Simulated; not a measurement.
Given:

```
CELL_PARAMETERS angstrom
      0.00000     3.70923     3.70923
      3.70923     0.00000     3.70923
      3.70923     3.70923     0.00000
ATOMIC_POSITIONS crystal
  Zr 0.50000 0.50000 0.50000
  Zr 0.75000 0.75000 0.75000
  Ir 0.62500 0.12500 0.12500
  Ir 0.12500 0.12500 0.62500
  Ir 0.12500 0.62500 0.12500
  Ir 0.12500 0.12500 0.12500
```

No spin polarisation.

Level of theory: PBEsol (PAW; 420 eV plane waves; spin-orbit coupling left out). k-mesh 11×11×11 (Γ-centred); smearing 0.05 eV (Fermi–Dirac).

Problem. What is the computed band gap?

Solution. Zero.

Problem. Predict the space group.

Solution. Fd-3m (No. 227).

Problem. Estimate the pressure.

Solution. -7.4 GPa.

The cells carry an imposed strain or load. Stability against distortions was not tested. The final runs are not spin-polarised. The cell was made from ZrIr₂ in the cubic Laves (MgCu2 type) structure (space group Fd-3m, No. 227) by this change: isotropic strain +0.98 %.
